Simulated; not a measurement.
Consider Ti2O3 in the corundum structure (space group R-3c, No. 167; a = 5.0387 Å, c = 13.8814 Å (hexagonal axes)). Axes: x lies along a and z along c of the hexagonal cell.

Level of theory: PBEsol, no SOC.

Modification: a pure shear with ε_xy = ε_yx = -0.0196, atoms relaxed at fixed cell.

**Question.** Predict the new largest internal atomic displacement.

**Answer.** The largest internal atomic displacement amounts to 0.027 Å.

**Question.** Predict the new energy relative to the base.

**Answer.** The energy goes up by 4.2 meV/atom.

Without a gap, meshes like the base's 11×11×11 leave anisotropic stresses uncertain by several tenths of a GPa, and small strain energies with them. The cells carry an imposed strain or load. No phonon test of stability was made. No Hubbard U is applied, and correlation can decide whether such a compound is a metal. The final runs are not spin-polarised.
